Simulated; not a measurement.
Consider Ag in the fcc (Cu type) structure (space group Fm-3m, No. 225; relaxed with 0.1 eV smearing).

```xyz
1
Lattice="0.0000 2.0521 2.0521 2.0521 0.0000 2.0521 2.0521 2.0521 0.0000" Properties=species:S:1:pos:R:3 pbc="T T T"
Ag     0.0000     0.0000     0.0000
```

Cartesian axes are those of the cell as printed.

Method: DFT with r2SCAN, PAW potentials and a 500 eV plane-wave cutoff, spin-orbit coupling left out.

Base values:

Pressure: 0.0 GPa
Shortest interatomic distance: 2.902 Å

It is then changed as follows: uniaxial strain ε_yy = −0.41 %, all other strain components held at zero; the atoms relax in the strained cell.

### Question
Predict the new pressure.

### Answer
The pressure (mean of the normal stresses, compression positive) goes from zero to 0.4 GPa.

No phonon test of stability was made.
